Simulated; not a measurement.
**FeS2: pressure 2.1 GPa**

The reference is FeS2 (space group Pa-3, No. 205; a = 5.403 Å; non-magnetic).

Now apply this change: cell and atoms relaxed at a pressure of 2.1 GPa.

The values are results of an electronic-structure code, r2SCAN, PAW, cutoff 500 eV, without spin-orbit coupling, not measurements. k-mesh 5×5×5 (Γ-centred); smearing 0.05 eV (Fermi–Dirac).

| quantity | base | changed | shift |
|---|---|---|---|
| density | 5.05 g/cm³ | 5.12 g/cm³ | +0.07 g/cm³ |
| shortest interatomic distance | 2.152 Å | 2.147 Å | -0.005 Å |
| band gap (an upper bound: an edge found on the path is not a true extremum; both cells) | 0.92 eV | 0.90 eV | -0.026 eV |

Final structure:

```
CELL_PARAMETERS angstrom
      5.37931     0.00000     0.00000
      0.00000     5.37931     0.00000
      0.00000     0.00000     5.37931
ATOMIC_POSITIONS crystal
  Fe 0.00000 0.00000 0.00000
  Fe 0.50000 0.50000 0.00000
  Fe 0.00000 0.50000 0.50000
  Fe 0.50000 0.00000 0.50000
  S  0.38479 0.38479 0.38479
  S  0.88479 0.11521 0.61521
  S  0.61521 0.88479 0.11521
  S  0.11521 0.61521 0.88479
  S  0.61521 0.61521 0.61521
  S  0.11521 0.88479 0.38479
  S  0.38479 0.11521 0.88479
  S  0.88479 0.38479 0.11521
```

Load acts through the strain it causes; cell and atoms are relaxed under it. Stability against distortions was not tested. Seeded moments were not kept for the base. The final runs are not spin-polarised.
